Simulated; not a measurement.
# Do energy and pressure agree? Two volumes of CdSe (P3m1, 4 atoms in the cell)

```
CdSe
1.0
    2.14355    -3.71274     0.00000
    2.14355     3.71274     0.00000
    0.00000     0.00000     6.98897
Cd Se
2 2
Direct
  0.66667   0.33333   0.50715
  0.33333   0.66667   0.00000
  0.66667   0.33333   0.87600
  0.33333   0.66667   0.37600
```

Method of the run: PBEsol, default PAW files made with PBE (plane waves).

Settings: basis.ecutwfc = 1010 eV; kpoints.mp_grid.grid = 6 6 3; hamiltonian.xc = pbesol; hamiltonian.pseudopotentials = {kind: paw} (the program's default PAW files); scf.occupations.method = fermi_dirac; scf.occupations.width = 0.05 eV. This cutoff ends a ladder whose last two steps agree within 1 meV/atom.

The second cell is the first with its lattice scaled by 0.98, at the same fractional positions.

The starting cell has typed, rounded lattice constants, without a prior relaxation at this level. Its lattice was rescaled by up to half a per cent. One atom was moved a little off its site on purpose. The program's pressure includes its estimate of the finite-basis (Pulay) stress.

| cell | volume (Å³/atom) | pressure (GPa) | F less the first cell's (meV/atom) |
|---|---|---|---|
| first | 27.8106 | 0.64 | 0.00 |
| second | 26.1752 | 4.46 | ? |

Problem. Estimate the energy of the second cell from the pressures, and the bulk modulus between the two volumes.

Solution. With P = −dF/dV, the trapezoid gives ΔF ≈ −(P₁ + P₂)/2 · ΔV = −(2.550 GPa) · (-1.6354 Å³) = 26.03 meV/atom (1 eV/Å³ = 160.22 GPa). The modulus at fixed fractional positions is B = −ΔP/Δln V = 63 GPa, a mean over the interval; zero pressure lies outside it, so this is not the modulus at equilibrium. P(V) is curved, so the trapezoid lies high by about |ΔV|³·B·(1 + B′)/(12·V̄²) = 0.98 meV/atom for an assumed B′ = 4, which leaves 25.05 meV/atom. The runs gave 24.99 meV/atom, a miss of 0.06 meV/atom. Cases were kept where this miss is small, so the page shows the method and is no test of it.

Left out of this page: 15 runs of the series outside the window shown, repeating another row's setting, or not comparable.

Keys are those of the program.
